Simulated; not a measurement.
Se vacancy in trigonal Se (start: the Se site; 54-site cell, 2×2×2 Γ-centred sampling), charge 0, only a state without a moment tried. Atoms far from the vacancy still sit about 0.04 Å off the perfect cell's places, and that cell wasn't shown to be fully relaxed, so the formation energy is approximate. Computed with PBE-D3(BJ), PAW (plane waves to 420 eV).

| Property | Result |
|---|---|
| total energy of the defect cell | -289877.1953 eV |
| total energy of the perfect cell | -295347.8941 eV |
| μ(Se) in trigonal Se, atoms added −1 | -5469.4063 eV |
| Δμ(Se), host crystal and elements as references | 0.000 eV |

Problem. Work out the formation energy.

Solution. E_f = E(defect) − E(perfect) − Σ n μ = 5470.699 − (5469.406) = 1.29 eV.
